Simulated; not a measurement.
# PBE against r2SCAN: SrF2, 5 layers

The reference is SrF$_{2}$ in the fluorite structure (space group Fm-3m, No. 225; a = 5.857 Å). Axes: x, y, z lie along the cube axes.

(Cell as relaxed with PBE.)

Levels (PAW): PBE (420 eV, scalar-relativistic without spin-orbit coupling); r2SCAN (500 eV, no spin-orbit coupling).

Each level relaxes its own structure.

| base | PBE | r2SCAN |
|---|---|---|
| volume per atom | 16.75 Å³ | 16.18 Å³ |
| lattice parameter a | 5.857 Å | 5.791 Å |
| band gap | 6.78 eV | 7.60 eV |

Modification: a free-standing slab of 5 layers (15 atoms, 3 a layer) is cut normal to [111], with 15 Å of vacuum and the in-plane cell held at bulk.

| quantity | PBE | r2SCAN |
|---|---|---|
| band gap | 6.35 eV | 7.26 eV |
| smallest direct gap | 6.45 eV | 7.34 eV |
| shortest interatomic distance | 2.509 Å | 2.483 Å |
| excess energy per area of both faces (slab less bulk energy over the cell's area: twice a surface energy) | 0.68 J/m² | 0.88 J/m² |
| shift of the gap caused by the change | -0.43 eV | -0.34 eV |

PBE's band gap lies 0.91 eV below r2SCAN's; PBE's smallest direct gap lies 0.89 eV below r2SCAN's; PBE's shortest interatomic distance lies 0.026 Å above r2SCAN's (1.1 %); PBE's excess energy per area of both faces lies 0.20 J/m² below r2SCAN's; PBE's shift of the gap caused by the change lies 0.097 eV below r2SCAN's. Neither level is exact; r2SCAN is the comparison here, not a measurement.

Slab and bulk use different k-meshes, which limits the precision of the excess energy. Stability against distortions was not tested.
